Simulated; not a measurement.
Consider a 48-atom cell of (Hf,Zr,Si)OO started in the polar orthorhombic (Pca2_1) structure, site fractions Hf 0.438, Zr 0.312, Si 0.250, short-range order -0.01 among the nearest mixed sites of the first mixed sublattice (0 is random, a negative value favours unlike neighbours), space group P1 at the end. The start below was already relaxed from that structure with a learned potential (CHGNet), before the PBE relaxation of cell and atoms:

```yaml
crystal:
  lattice:
    - [5.36921, 4.93325, 4.94614]
    - [-5.29670, 4.81857, -4.90306]
    - [-5.56567, 4.86350, 5.21737]
  atoms:
    - { symbol: Zr, position: [0.13141, 0.54783, 0.58818] }
    - { symbol: Hf, position: [0.17227, 0.01678, 0.12738] }
    - { symbol: Hf, position: [0.64623, 0.50420, 0.06522] }
    - { symbol: Si, position: [0.63654, 0.99504, 0.58522] }
    - { symbol: Hf, position: [0.83544, 0.47426, 0.39336] }
    - { symbol: Hf, position: [0.84580, 0.99765, 0.88189] }
    - { symbol: Zr, position: [0.33916, 0.49283, 0.87304] }
    - { symbol: Si, position: [0.37893, 0.04539, 0.39654] }
    - { symbol: Si, position: [0.30866, 0.27792, 0.60565] }
    - { symbol: Zr, position: [0.36660, 0.74807, 0.15165] }
    - { symbol: Zr, position: [0.88201, 0.27968, 0.11565] }
    - { symbol: Hf, position: [0.86654, 0.79335, 0.61786] }
    - { symbol: Zr, position: [0.65359, 0.75250, 0.33450] }
    - { symbol: Hf, position: [0.64736, 0.26125, 0.82122] }
    - { symbol: Hf, position: [0.17849, 0.83293, 0.81375] }
    - { symbol: Si, position: [0.13180, 0.27613, 0.33436] }
    - { symbol: O, position: [0.18701, 0.31272, 0.48771] }
    - { symbol: O, position: [0.21884, 0.84459, 0.02348] }
    - { symbol: O, position: [0.72068, 0.33264, 0.99203] }
    - { symbol: O, position: [0.69405, 0.84702, 0.50843] }
    - { symbol: O, position: [0.83720, 0.54488, 0.61418] }
    - { symbol: O, position: [0.79264, 0.02339, 0.11536] }
    - { symbol: O, position: [0.29215, 0.48260, 0.14391] }
    - { symbol: O, position: [0.33061, 0.09367, 0.58339] }
    - { symbol: O, position: [0.12735, 0.08445, 0.81831] }
    - { symbol: O, position: [0.09303, 0.57795, 0.36536] }
    - { symbol: O, position: [0.58055, 0.06120, 0.39606] }
    - { symbol: O, position: [0.60468, 0.59043, 0.84305] }
    - { symbol: O, position: [0.90861, 0.76998, 0.27827] }
    - { symbol: O, position: [0.91740, 0.27697, 0.76185] }
    - { symbol: O, position: [0.42687, 0.81521, 0.74626] }
    - { symbol: O, position: [0.43105, 0.26744, 0.26582] }
    - { symbol: O, position: [0.54401, 0.44772, 0.47763] }
    - { symbol: O, position: [0.58487, 0.99087, 0.94613] }
    - { symbol: O, position: [0.10248, 0.53984, 0.88699] }
    - { symbol: O, position: [0.08020, 0.05208, 0.38097] }
    - { symbol: O, position: [0.40669, 0.24762, 0.90326] }
    - { symbol: O, position: [0.39879, 0.70402, 0.37566] }
    - { symbol: O, position: [0.93945, 0.27341, 0.33763] }
    - { symbol: O, position: [0.91561, 0.76865, 0.83601] }
    - { symbol: O, position: [0.66302, 0.19818, 0.60299] }
    - { symbol: O, position: [0.63495, 0.71992, 0.10516] }
    - { symbol: O, position: [0.11348, 0.23519, 0.06687] }
    - { symbol: O, position: [0.19019, 0.81751, 0.56597] }
    - { symbol: O, position: [0.29384, 0.44186, 0.67844] }
    - { symbol: O, position: [0.33688, 0.97548, 0.23896] }
    - { symbol: O, position: [0.82298, 0.48513, 0.17416] }
    - { symbol: O, position: [0.78901, 0.97758, 0.67824] }
```

The numbers are results of PBE (plane waves to 420 eV, PAW), not measurements. No spin–orbit coupling; PBE gaps are too small against experiment. Its k-point mesh 3×3×3, Fermi–Dirac width 0.01 eV.

Task: Predict the alloy's volume, bond lengths and gap.

Result: 
| Quantity | Value |
|---|---|
| volume per atom | 11.22 Å³ |
| Hf–O bonds (within 1.22 times the sum of covalent radii) | 2.184 Å on average, from 1.956 to 2.862 (48) |
| O–Zr bonds (within 1.22 times the sum of covalent radii) | 2.201 Å on average, from 2.007 to 2.792 (35) |
| O–Si bonds (within 1.22 times the sum of covalent radii) | 1.756 Å on average, from 1.676 to 1.863 (19) |
| check of the structure type | not passed: over a tenth of the atoms count other neighbours than the ideal type within 1.2 times their shortest bond (scaled by covalent radii), so no mixing enthalpy is given |
| PBE gap over the mesh and listed points off it | 3.87 eV |
